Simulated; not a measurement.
Input:

End structure of GeH3 on the (100) surface of germanium (p(2x2) alternately buckled dimers; a constructed slab, bottom: dihydride, held), one in a cell of 66 Å², started at the site 'bridge Ge-Ge (span 2.4 Å)':

```yaml
crystal:
  lattice:
    - [8.14587, 0.00000, 0.00000]
    - [0.00000, 8.14587, 0.00000]
    - [0.00000, 0.00000, 30.50000]
  atoms:
    - { symbol: Ge, position: [0.25000, 0.00000, 0.34812] }
    - { symbol: Ge, position: [0.75000, 0.00000, 0.34812] }
    - { symbol: Ge, position: [0.25000, 0.50000, 0.34812] }
    - { symbol: Ge, position: [0.75000, 0.50000, 0.34812] }
    - { symbol: Ge, position: [0.25000, 0.25000, 0.39534] }
    - { symbol: Ge, position: [0.75000, 0.25000, 0.39534] }
    - { symbol: Ge, position: [0.25000, 0.75000, 0.39534] }
    - { symbol: Ge, position: [0.75000, 0.75000, 0.39534] }
    - { symbol: Ge, position: [0.99798, 0.25025, 0.44210] }
    - { symbol: Ge, position: [0.50202, 0.24975, 0.44210] }
    - { symbol: Ge, position: [0.99798, 0.74975, 0.44210] }
    - { symbol: Ge, position: [0.50202, 0.75025, 0.44210] }
    - { symbol: Ge, position: [0.99146, 0.00000, 0.48903] }
    - { symbol: Ge, position: [0.50156, 0.00000, 0.48925] }
    - { symbol: Ge, position: [0.99844, 0.50000, 0.48925] }
    - { symbol: Ge, position: [0.50854, 0.50000, 0.48903] }
    - { symbol: Ge, position: [0.24654, 0.00000, 0.53357] }
    - { symbol: Ge, position: [0.74677, 0.00000, 0.53905] }
    - { symbol: Ge, position: [0.25396, 0.50000, 0.53379] }
    - { symbol: Ge, position: [0.75315, 0.50000, 0.53873] }
    - { symbol: Ge, position: [0.24986, 0.24936, 0.57950] }
    - { symbol: Ge, position: [0.74669, 0.25084, 0.58697] }
    - { symbol: Ge, position: [0.24986, 0.75064, 0.57950] }
    - { symbol: Ge, position: [0.74669, 0.74916, 0.58697] }
    - { symbol: Ge, position: [0.00753, 0.24835, 0.63080] }
    - { symbol: Ge, position: [0.48794, 0.26625, 0.63185] }
    - { symbol: Ge, position: [0.00753, 0.75165, 0.63080] }
    - { symbol: Ge, position: [0.48794, 0.73375, 0.63185] }
    - { symbol: Ge, position: [0.09925, 0.00000, 0.67176] }
    - { symbol: Ge, position: [0.40776, 0.00000, 0.66353] }
    - { symbol: Ge, position: [0.13238, 0.50000, 0.65962] }
    - { symbol: Ge, position: [0.43006, 0.50000, 0.68602] }
    - { symbol: H, position: [0.39806, 0.00000, 0.31517] }
    - { symbol: H, position: [0.10194, 0.00000, 0.31517] }
    - { symbol: H, position: [0.89806, 0.00000, 0.31517] }
    - { symbol: H, position: [0.60194, 0.00000, 0.31517] }
    - { symbol: H, position: [0.39806, 0.50000, 0.31517] }
    - { symbol: H, position: [0.10194, 0.50000, 0.31517] }
    - { symbol: H, position: [0.89806, 0.50000, 0.31517] }
    - { symbol: H, position: [0.60194, 0.50000, 0.31517] }
    - { symbol: Ge, position: [0.00450, 0.00000, 0.74848] }
    - { symbol: H, position: [0.15098, 0.00000, 0.78043] }
    - { symbol: H, position: [0.89962, 0.15416, 0.75728] }
    - { symbol: H, position: [0.89962, 0.84584, 0.75728] }
```

Set-up: 44 atoms, 11.3 Å thick at the start with caps and adatoms under the adsorbate (thin: gaps and levels are the slab's own); mesh 3x3x1; 0.01 eV smearing; dipole correction on; 24 atoms held, the rest relaxed; symmetry of the start imposed; spin-polarised, no spin-orbit, no U, no dispersion correction. The slab shows no gap over 0.04 eV on its mesh. The starting moment vanished. At the end it is bonded to Ge. In PBE this state lies 0.05 eV over the lowest of the starts that converged ('hollow Ge-Ge-Ge over Ge at depth 3.0 Å').

A negative adsorption energy means that the adsorbate is more stable on the surface than in its reference.

**Question.** Give the change of the step from the bottom to the top vacuum level, against the clean slab at the level PBE.

**Answer.** -0.055 eV

**Question.** Give the work function of the top face at the level PBE.

**Answer.** 4.15 eV

**Question.** Estimate the adsorption energy against GeH4(g) − ½ H2(g) that PBE returns for this input.

**Answer.** -0.46 eV

**Question.** What change of the work function does PBE give?

**Answer.** -0.39 eV
